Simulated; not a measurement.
Si vacancy (V_Si) in CoSi (P2_13) (start: the Si site; 64-site cell, 4×4×4 shifted sampling), charge 0. Method: PBE, PAW (plane waves to 420 eV).

```
Property                                    Value
--------------------------------  ---------------
total energy of the defect cell   -183783.1013 eV
total energy of the perfect cell  -184421.5166 eV
μ(Si) in silicon, atoms added −1     -635.8098 eV
Δμ(Si), Si-rich                         -0.193 eV
```

Q: Work out the formation energy.

A: E_f = E(defect) − E(perfect) − Σ n μ = 638.415 − (636.003) = 2.41 eV.
